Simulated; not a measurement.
A stack in vacuum: 2 layers of SnS2, started at parallel, shifted by (1/3,2/3) (SnS2 octahedral (1T); facing atoms over hollows or bridges).

Methods: PBE+D3(BJ) (plane waves to 420 eV, PAW); PBE (plane waves to 420 eV, PAW); r2SCAN (plane waves to 500 eV, PAW); PBE+D3(BJ) with spin-orbit coupling (plane waves to 420 eV, PAW); HSE06 (plane waves to 420 eV, PAW). Geometries and values that name no level are of the first. Values not marked SOC have no spin–orbit coupling. Its k-point mesh 9×9×1, Fermi–Dirac width 0.01 eV. HSE06 ran on meshes of its own (9×9×1); its edges and gaps are taken over the mesh and over extra points off it, mostly where PBE has its edges. A dipole correction is on.

Task: Predict its spacing, binding and gap.

Result: The gap between facing atomic planes comes out as 2.98 Å. The step of the vacuum level across the stack (top less bottom) is 0.00 eV and the interaction energy of the frozen layers comes out as -17.8 meV/Å². The interaction energy without the D3 term at this geometry comes out as +4.2 meV/Å² and the interaction energy at r2SCAN, without a dispersion term, at this geometry is -1.4 meV/Å². The r2SCAN gap over the mesh and listed points off it is 1.66 eV and the spacing and interaction energy when relaxed at plain PBE (a flat surface, so the spacing is loose) is 4.2 Å and -0.5 meV/Å². The PBE gap over the mesh and listed points off it is 1.35 eV, indirect (lowest direct gap 1.57 eV), the valence and conduction edges under the vacuum level of the lower face is 6.75 and 5.40 eV and the HSE06 gap at the same geometry is 2.15 eV. The PBE+SOC gap at the same geometry is 1.35 eV.
